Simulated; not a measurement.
The complex Os vacancy + F interstitial in hcp Os (the Os site; off centre in the vacancy) and its isolated parts, neutral cells.

Computed with PBE, PAW (plane waves to 420 eV). Cell and caveats: 48-site cell; 4×4×4 shifted k-points; not converged in cell size; the relaxation kept the symmetry of the starting site; flagged in the runs: for all three defects a host that isn't quite at rest in this cell.

```json
[
 {"defect": "Os vacancy", "charge": "0", "E_f, elements as references (eV)": "3.06"},
 {"defect": "F interstitial [started at void with 4Os nearest]", "charge": "0", "E_f, elements as references (eV)": "5.15"},
 {"defect": "Os vacancy + F interstitial", "charge": "0", "E_f, elements as references (eV)": "3.11"}
]
```

Binding energy, the parts less the complex: 3.06 + 5.15 − (3.11) = 5.10 eV, bound.
